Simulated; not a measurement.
**Cu3N: response to strain**

Consider Cu3N (space group Pm-3m, No. 221).

```
CELL_PARAMETERS angstrom
      3.82686     0.00000     0.00000
      0.00000     3.82686     0.00000
      0.00000     0.00000     3.82686
ATOMIC_POSITIONS crystal
  Cu 0.50000 0.00000 0.00000
  Cu 0.00000 0.50000 0.00000
  Cu 0.00000 0.00000 0.50000
  N  0.00000 0.00000 0.00000
```

Cartesian axes are those of the cell as printed.

Strains are applied to the cell and any free atomic positions relax.

Method: PBE, PAW, cutoff 420 eV, no spin-orbit coupling.

Notes on the quantities. energy relative to the base: free energy F; pressure: mean of the normal stresses, compression positive.

| case | smallest direct gap | band gap | energy relative to the base | pressure |
|---|---|---|---|---|
| base | 0.75 eV | 0.22 eV | 0 meV/atom | 0.00 GPa |
| tensor shear ε_xy = +2.00 % | 0.53 eV | 0.12 eV | +1.3 meV/atom | 0.04 GPa |
| tensor shear ε_xy = +0.33 % | 0.75 eV | 0.21 eV | 0.0 meV/atom | 0.00 GPa |
| tensor shear ε_xy = +1.33 % | 0.63 eV | … | +0.6 meV/atom | 0.02 GPa |
| tensor shear ε_xy = +1.67 % | … | 0.14 eV | +0.9 meV/atom | 0.03 GPa |
| tensor shear ε_xy = +1.00 % | 0.68 eV | 0.17 eV | +0.3 meV/atom | 0.01 GPa |
| tensor shear ε_xy = +0.67 % | 0.73 eV | 0.19 eV | +0.1 meV/atom | 0.00 GPa |

Complete the table.


- tensor shear ε_xy = +1.33 %, band gap: 0.16 eV
- tensor shear ε_xy = +1.67 %, smallest direct gap: 0.58 eV

Stability against distortions was not tested. The final runs are not spin-polarised. A zero or small gap of Cu3N can be the functional's error rather than a property of the material.
